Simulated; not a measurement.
CdTe under load (space group R3m), r2SCAN with spin-orbit coupling, rigid bands run with an electronic-structure code. Condition of this run: uniaxial stress along [111] of 2 GPa (compression positive) (the target of the relaxation). Band gap 0.84 eV, N_c = 7.24e17 cm⁻³ and N_v = 6.00e18 cm⁻³ at 300 K, conductivity masses of 0.0995 mₑ (electrons) and 0.339 mₑ (holes), both averaged over directions; under this stress holes are much lighter along [111] than across it. Take k_BT = 0.02585 eV.

Task: What thermal injection velocity √(2k_BT/πm) limits a ballistic channel?

Result: 1.71e7 cm/s for electrons and 9.24e6 cm/s for holes, a ratio of √(m_h/m_e) = 1.85, for dilute carriers and the averaged masses. For holes the real limit depends strongly on the channel's direction, and is higher along [111] than across it.

Task: A film of it is 8 nm thick. Estimate the confinement energies in an infinite well.

Result: ħ²π²/(2m t²) = 0.376 eV·nm²/(m/mₑ × t²) gives 59.0 meV for electrons and 17.3 meV for holes, so the gap would widen to about 0.92 eV. Finite barriers and nonparabolic bands lower this, and the mass along the film's normal sets the level, not this average. For holes under this stress the confinement energy is therefore higher in a film with its normal along [111] than in one with its normal across it.

Task: Find the intrinsic carrier density and the intrinsic Fermi level.

Result: n_i = √(N_c N_v) exp(−E_g/2k_BT) = 2.08e18 × exp(−16.25) = 1.8e11 cm⁻³. The level lies (k_BT/2) ln(N_v/N_c) = 27 meV from mid-gap (positive towards the conduction band). Each 0.1 eV added to the gap lowers n_i by a factor of 6.9.

Rigid bands with the computed gap, which r2SCAN puts too low for CdTe, so the real n_i is far smaller; masses take one relaxation time for all states.
